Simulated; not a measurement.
L1₂ (Cu3Au-type) Cu₃Au was calculated with r²SCAN (PAW).

Settings: plane-wave cutoff 500 eV, 14×14×14 k mesh, Fermi–Dirac smearing 0.1 eV, no spin polarisation, scalar-relativistic PAW data made under PBE.

Computed at the level's own relaxed cell.

Problem. Give the computed equilibrium volume per atom and equilibrium lattice constant a.

Solution. 
* **equilibrium volume per atom**: 13.02 Å³/atom
* **equilibrium lattice constant a**: 3.735 Å

Measured, for comparison: equilibrium volume per atom 13.18 Å³/atom, lattice constant a 3.75 Å (temperature not stated, no zero-point or thermal correction; as tabulated in Nepal et al. (2019), arXiv:1905.09348). Computed (rounded) less measured: equilibrium volume per atom -1.2 %, lattice constant a -0.4 %. A static lattice is as a rule a little smaller and stiffer than an uncorrected measurement, which narrows the difference in the equilibrium volume per atom, lattice constant a and would widen misses of the other sign.

Spin–orbit coupling is not included; it can shift volumes and moduli of such heavy elements.

Cost on a shared machine: roughly 2.0 core-minutes.
